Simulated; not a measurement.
# Worked sum: energy of the reaction between neutral defects in AlN (wurtzite, P6₃mc)

Subject: the energy of the reaction between neutral defects in AlN (wurtzite, P6₃mc). Reaction: cell B + 1/2 N2 (gas) → cell A. A negative value means that the right-hand side lies lower.

A: a supercell of 72 sites of AlN (wurtzite, P6₃mc) with Cr off the lattice sites (6 N at 2.14–2.32 Å and 6 Al at 2.23–2.41 Å); spin state with PBE: no moments.

B: a supercell of 72 sites of AlN (wurtzite, P6₃mc) with one empty Al site amid 4 N; one empty N site amid 4 Al; Al off the lattice sites (4 N at 1.87–1.89 Å and 1 Cr at 2.22 Å); Cr off the lattice sites (4 Al at 2.22–2.34 Å and 3 N at 2.55 Å); the closest two of these centres are 0.8 Å apart, the farthest 3.1 Å; an odd number of electrons; spin state with PBE: net moment 3.0 μB a cell.

Method: PAW, neutral cells at 0 K with nuclei at rest, on structures from PBE. The program runs with its PAW set soft_1. Other levels take these structures. The lattices are those relaxed with PBE, so at other levels the solids can be strained, which adds to the spread. Larger cells are relaxed from a start prepared with the learned potential CHGNet, on a coarser mesh till forces fall under 0.03 eV/Å, which some starts already meet. A dispersion term (D3(BJ), or D4 for r2SCAN) was computed beside these levels and is taken off wherever the name lacks it. Space groups of crystals are read within 0.01 Å. The d electrons get no Hubbard U. Spin states are those reached from the starting moments, not proven ground states. Cell A has symmetry P3m1 within 0.02 Å and got no random move, so less symmetric positions, which may lie lower, weren't tried. Cell B has symmetry P3m1 within 0.02 Å and got no random move, so less symmetric positions, which may lie lower, weren't tried.

Total energies of the cells in eV, at zero smearing width. They compare only within one column; the weights balance every element.

```
cell                             atoms  weight        r2SCAN        PBEsol
-------------------------------  -----  ------  ------------  ------------
A: AlN:Cr_i                         73      +1  -36799.94404  -35956.35768
B: AlN:Al_i + Cr_i + V_Al + V_N     72      −1  -36411.52342  -35574.07626
N2 (gas)                             2    −1/2    -769.62317    -756.95268
```

r2SCAN: (-36799.94404) − (-36411.52342) − 1/2 × (-769.62317) = -3.609 eV.

PBEsol: (-35956.35768) − (-35574.07626) − 1/2 × (-756.95268) = -3.805 eV.

What follows from the r2SCAN value: Per mole of the reaction as written, -3.609 eV × 96.485 = -348.2 kJ.
